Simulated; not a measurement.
Ni on the Ga site + N vacancy (Ni_Ga+V_N) in wurtzite GaN

Calculation: PBE, PAW (plane waves to 420 eV). A supercell of 96 sites (3×2×2 repeats of a cell of 8 atoms) was used; the energies come from a 2×2×2 shifted sampling of its zone. Sites at the start: the Ga site; N 1.97 Å away. Energies of charged states are corrected for periodic images (point charge plus alignment at distant sites). Dielectric constants: PBE linear response of the host. Host gap at this level: 1.71 eV. These values are not converged in cell size to better than tenths of an eV. Levels are measured in PBE's own, too narrow, gap. Spin–orbit coupling is left out, and no Hubbard U is applied to the open shells. Each state is the lowest found from its start.

Formation energies E_f are given with the Fermi level at the valence-band maximum. Chemical conditions: Ga-rich (Δμ(Ga) = 0.00 eV, Δμ(N) = -0.88 eV, Δμ(Ni) = -1.01 eV, bounded by Ga3Ni2 (P-3m1); only phases computed here count, gases as isolated molecules at 0 K). Reference phases: Ga: alpha gallium, N: N2 molecule in a box, Ni: fcc Ni, ferromagnetic.

The name describes the start; the neighbours show where the atoms ended.

Charges with a result: +2, +1, 0, −1. Others weren't obtained, and one of them could lie lower, also by skipping a charge.

```json
[
 {"charge": "+2", "moment (μB)": "2.0", "largest move off a lattice site (Å)": "0.39", "neighbours of the last Ni atom of the defect at the end (Å)": "N 1.91, N 1.91, N 1.92", "image correction with alignment (eV)": "0.46", "E_f, Ga-rich (eV)": "3.86", "above the lowest spin state (eV)": "0.00"},
 {"charge": "+1", "moment (μB)": "3.0", "largest move off a lattice site (Å)": "0.10", "neighbours of the last Ni atom of the defect at the end (Å)": "N 1.93, N 1.93, N 1.94", "image correction with alignment (eV)": "0.08", "E_f, Ga-rich (eV)": "4.20", "above the lowest spin state (eV)": "0.00"},
 {"charge": "0", "moment (μB)": "2.0", "largest move off a lattice site (Å)": "0.10", "neighbours of the last Ni atom of the defect at the end (Å)": "N 1.95, N 1.95, N 1.95", "image correction with alignment (eV)": "0.00", "E_f, Ga-rich (eV)": "4.75", "above the lowest spin state (eV)": "0.00"},
 {"charge": "0†", "moment (μB)": "not spin-polarised", "largest move off a lattice site (Å)": "0.09", "neighbours of the last Ni atom of the defect at the end (Å)": "N 1.94, N 1.94, N 1.95", "image correction with alignment (eV)": "0.00", "E_f, Ga-rich (eV)": "5.40", "above the lowest spin state (eV)": "0.65"},
 {"charge": "−1", "moment (μB)": "1.0", "largest move off a lattice site (Å)": "0.48", "neighbours of the last Ni atom of the defect at the end (Å)": "N 2.13, N 2.13, N 2.14, Ga 2.68, Ga 2.68, Ga 2.71", "image correction with alignment (eV)": "0.25", "E_f, Ga-rich (eV)": "6.22", "above the lowest spin state (eV)": "0.00"}
]
```

† A state of higher energy that isn't settled.

Starting moments that weren't kept: charge +1 began with 1 μB and ended with 3.0.

Transition levels above the valence-band maximum: ε(+2/+1) = 0.34 eV; ε(+1/0) = 0.55 eV; ε(0/−1) = 1.47 eV. On the lower envelope of the bound states, inside the gap: (+2/+1) at 0.34 eV; (+1/0) at 0.55 eV; (0/−1) at 1.47 eV.

Flagged in the runs: a host whose relaxation on this sampling wasn't shown to rest, a strain field that reaches the edge of the cell.

All states together cost very roughly 12 core-hours.
